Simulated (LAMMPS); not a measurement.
One boundary with several potentials: a symmetric tilt boundary about [001] in Cu (fcc), boundary plane (210) of one grain on (2-10) of the other, Σ5.

The levels:
- EAM-type AlCu.adp: classical force field (static), pair style adp, file AlCu.adp (LAMMPS); Apostol and Mishin, Phys Rev B 83, 054116 (2011)
- EAM-type AlCu.eam.alloy: classical force field (static), pair style eam/alloy, file AlCu.eam.alloy (LAMMPS); Cai and Ye, Phys Rev B, 54, 8398-8410 (1996)
- EAM-type CuNi.eam.alloy: classical force field (static), pair style eam/alloy, file CuNi.eam.alloy (LAMMPS); Onat and Durukanoglu, J Phys Cond Matt, 26, 035404 (2014)
- EAM-type CuZr_mm.eam.fs: classical force field (static), pair style eam/fs, file CuZr_mm.eam.fs (LAMMPS)
- EAM-type Cu_mishin1.eam.alloy: classical force field (static), pair style eam/alloy, file Cu_mishin1.eam.alloy (LAMMPS); Mishin, Phys Rev B, 63, 224106 (2001)
- EAM-type Cu_zhou.eam.alloy: classical force field (static), pair style eam/alloy, file Cu_zhou.eam.alloy (LAMMPS); Zhou et al, Acta Mater, 49, 4005 (2001)
- EAM-type smf7: classical force field (static), pair style eam, the elements' _smf7.eam files (smf7) (LAMMPS); Foiles, Phys Rev B 32, 7685 (1985)
- EAM-type universal-3 set of Foiles, Baskes and Daw: classical force field (static), pair style eam, the elements' _u3.eam files (universal-3 set of Foiles, Baskes and Daw) (LAMMPS); Foiles et al, Phys Rev B, 33, 7983 (1986)
- MEAM AlSiMgCuFe.meam: classical force field (static), pair style meam, file AlSiMgCuFe.meam (LAMMPS); Jelinek, Groh, Horstemeyer, Houze, Kim, Wagner, Moitra and Baskes, Phys Rev B, 85, 245102 (2012)
- MEAM library.meam-Cu: classical force field (static), pair style meam, file library.meam (library.meam-Cu) (LAMMPS); Baskes, Phys Rev B, 46, 2727-2742 (1992)
- SNAP Cu_Zuo_JPCA2020.quadratic.snap: machine-learned potential (static), pair style snap, file Cu_Zuo_JPCA2020.quadratic.snap (LAMMPS); Y. Zuo, C. Chen, X, Li, Z. Deng, Y. Chen, J. Behler, G. Csányi, A. V. Shapeev, A. P. Thompson, M. A. Wood, S. P. Ong, "Performance and Cost Assessment of Machine Learning Interatomic Potentials" J. Phys. Chem. A 124, 4, 731-745 (2020)
- SNAP Cu_Zuo_JPCA2020.snap: machine-learned potential (static), pair style snap, file Cu_Zuo_JPCA2020.snap (LAMMPS); Y. Zuo, C. Chen, X, Li, Z. Deng, Y. Chen, J. Behler, G. Csányi, A. V. Shapeev, A. P. Thompson, M. A. Wood, S. P. Ong, "Performance and Cost Assessment of Machine Learning Interatomic Potentials" J. Phys. Chem. A 124, 4, 731-745 (2020)
- bond-order AlCu.bop.table: classical force field (static), pair style bop, file AlCu.bop.table (LAMMPS); Zhou, Ward, and Foster, Phys. Chem. Chem. Phys., under consideration

```tsv
potential	energy	excess volume	lattice constant
bond-order AlCu.bop.table	0.946 J/m²	0.19 Å	3.615 Å
EAM-type AlCu.adp	0.951 J/m²	0.32 Å	3.615 Å
EAM-type AlCu.eam.alloy	0.917 J/m²	0.35 Å	3.615 Å
EAM-type CuNi.eam.alloy	0.918 J/m²	0.33 Å	3.615 Å
EAM-type CuZr_mm.eam.fs	1.00 J/m²	0.19 Å	3.639 Å
EAM-type Cu_mishin1.eam.alloy	0.951 J/m²	0.32 Å	3.615 Å
EAM-type Cu_zhou.eam.alloy	0.873 J/m²	0.25 Å	3.615 Å
EAM-type smf7	0.910 J/m²	0.33 Å	3.615 Å
EAM-type universal-3 set of Foiles, Baskes and Daw	0.932 J/m²	0.31 Å	3.615 Å
MEAM AlSiMgCuFe.meam	0.818 J/m²	0.37 Å	3.620 Å
MEAM library.meam-Cu	0.806 J/m²	0.36 Å	3.620 Å
SNAP Cu_Zuo_JPCA2020.quadratic.snap	0.920 J/m²	0.29 Å	3.636 Å
SNAP Cu_Zuo_JPCA2020.snap	0.990 J/m²	0.18 Å	3.634 Å
```

Caution: the potential MEAM library.meam-Cu is a first-neighbour MEAM set with a 4 Å cutoff, used here without a parameter file and away from the static properties it was fitted to.

Caution (row MEAM library.meam-Cu): the lowest energy was reached by under three starts, so a lower structure may have been missed.
